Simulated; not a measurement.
Brucite Mg(OH)2 (model structure)

Computed with LDA (plane waves, PAW).

Cell: relaxed at this level.

interlayer binding energy: 42.4 meV/Å²
layer repeat distance: 4.442 Å
gap between the layers: 0.423 Å

A model structure was made by putting elements into a prototype or built by hand; here it ended with the formula and space group of a phase in our tables.
